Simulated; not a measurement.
Start from Ta₂O₅ (space group C2, No. 5; a = 5.924 Å, b = 5.076 Å, c = 5.749 Å, α = 90.00°, β = 117.45°, γ = 90.00°; a cell from a computed database, its experimental status unchecked).

It is then changed as follows: cell and atoms relaxed at a pressure of 0.7 GPa.

Levels (PAW): PBEsol (420 eV, no spin-orbit coupling); PBEsol+SOC (420 eV, with spin-orbit coupling).

The geometry is relaxed with PBEsol.

| Quantity | Result |
|---|---|
| PBEsol lowest conduction level above the VBM at special points | V₂ 2.39 eV; M₂ 2.84 eV; Y₂ 2.85 eV; C₂ 2.86 eV |
| PBEsol valence-band top at Γ | 0.00, -1.03, -1.46 eV |
| PBEsol smallest direct gap | 2.85 eV |
| PBEsol pressure | 0.70 GPa |

With PBEsol+SOC at the same geometry, the lowest conduction level above the VBM at special points changes from V₂ 2.39 eV; M₂ 2.84 eV; Y₂ 2.85 eV; C₂ 2.86 eV to V₂ 2.39 eV; M₂ 2.83 eV; Y₂ 2.75 eV; C₂ 2.75 eV; the valence-band top at Γ (three highest Kramers pairs, from the VBM) goes from 0.00, -1.03, -1.46 eV to 0.00, -1.02, -1.46 eV; the smallest direct gap drops by 0.11 eV (2.85 eV → 2.74 eV); the pressure falls by 0.292 GPa (0.70 GPa → 0.40 GPa).

Single points use the geometry relaxed with PBEsol. The spin-orbit shifts are approximate. Spin-orbit coupling, missing from the scalar runs, can matter with Ta. Load acts through the strain it causes; cell and atoms are relaxed under it. Whether these cells are dynamically stable was not tested.
